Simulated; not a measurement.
**What tensor shear ε_xy = +1.71 % does to BAs**

Start from BAs in the zinc blende structure (space group F-43m, No. 216; a = 4.7322 Å). Axes: x, y, z lie along the cube axes.

Modification: tensor shear ε_xy = +1.71 % (engineering shear γ = 0.0342); the atoms relax in the strained cell.

Calculations: Kohn–Sham DFT with the LDA functional, run with PAW and 420 eV plane waves, no SOC. Γ-centred 12×12×12 mesh, Fermi–Dirac width 0.05 eV.

* **Volume per atom**: 13.24 Å³ (base 13.25 Å³)
* **Space group**: Imm2 (No. 44) (base F-43m (No. 216))
* **Energy relative to the base (free energy F)**: +7.6 meV/atom
* **Pressure (mean of the normal stresses, compression positive)**: 0.12 GPa (base 0.00 GPa)
* **Band gap**: 0.83 eV (base 1.11 eV)
* **Gap character**: indirect, from Γ to a point on the Γ–X line, 0.94 of the way to X (base 0.82 of the way)
* **Smallest direct gap**: 2.88 eV (base 3.29 eV)
* **Valence-band top at Γ (three highest levels, from the VBM)**: 0.00, -0.17, -0.29 eV (base 0.00, 0.00, 0.00 eV)
* **Stress (xx, yy, zz, yz, xz, xy; compression positive)**: (0.20, 0.20, -0.03, 0.00, 0.00, -5.35) GPa

Cost of the whole job for the changed cell (relaxation, final SCF and bands): about 40 core-seconds (a rough figure).

Whether these cells are dynamically stable was not tested. k-point labels follow each cell's own Brillouin zone.
